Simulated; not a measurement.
The parent structure is HgTe in the zinc blende structure (space group F-43m, No. 216; a = 6.5098 Å).

The change: full substitution Hg → Zn; the structure is relaxed again.

Levels (PAW): PBEsol (420 eV, no spin-orbit coupling); r2SCAN (500 eV, scalar-relativistic without spin-orbit coupling); HSE06 (420 eV, no spin-orbit coupling).

One geometry, relaxed with PBEsol, under each level:

Notes on the quantities. hole mass: degenerate bands, along [100].

```tsv
level	band gap	lowest conduction level above the VBM at special points	electron mass	hole mass	pressure
PBEsol	1.24 eV	Γ 1.24 eV; L 1.73 eV; X 2.19 eV; U 2.56 eV	0.083 mₑ (at Γ)	0.084, 0.44, 0.44 mₑ (at Γ)	0.00 GPa
r2SCAN	1.91 eV	Γ 1.91 eV; L 2.24 eV; X 2.57 eV; U 2.98 eV	0.12 mₑ (at Γ)	0.12, 0.44, 0.44 mₑ (at Γ)	1.24 GPa
HSE06	[?]	[?]	–	–	–
```

Problem. Give the withheld HSE06 results.

Solution. 
- HSE06, band gap: 2.37 eV
- HSE06, lowest conduction level above the VBM at special points: Γ 2.37 eV; L 2.72 eV; X 3.05 eV

Single points use the geometry relaxed with PBEsol. Their cutoffs differ, which shifts pressures a little. Spin-orbit coupling, missing from the scalar runs, can matter with Te. Masses are band curvatures over ±0.01 Å⁻¹ around the edge. Stability against distortions was not tested. All final runs are without spin polarisation.
